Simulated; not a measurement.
Start from Pt in the fcc (Cu type) structure (space group Fm-3m, No. 225; a = 3.972 Å; relaxed with 0.1 eV smearing). Axes: x, y, z lie along the cube axes.

(Cell as relaxed with PBE.)

Levels (PAW): PBE (420 eV, without spin-orbit coupling); r2SCAN (500 eV, no spin-orbit coupling).

Each level relaxes its own structure.

```tsv
base	PBE	r2SCAN
volume per atom	15.67 Å³	15.31 Å³
lattice parameter a	3.972 Å	3.942 Å
band gap	zero	zero
```

Perturbation: uniaxial stress, 1 GPa tension along x, with the cell and atoms free to relax against it.

```tsv
quantity	PBE	r2SCAN
volume per atom	15.69 Å³	[?]
energy relative to the base (free energy F)	+0.4 meV/atom	[?]
```

Predict the r2SCAN column.


- volume per atom, r2SCAN: 15.33 Å³
- energy relative to the base (free energy F), r2SCAN: +0.3 meV/atom

PBE's volume per atom lies 0.36 Å³ above r2SCAN's (2.3 %). Neither level is exact; r2SCAN is the comparison here, not a measurement.

Load acts through the strain it causes; cell and atoms are relaxed under it. Stability under load was not tested beyond the relaxation. All final runs are without spin polarisation.
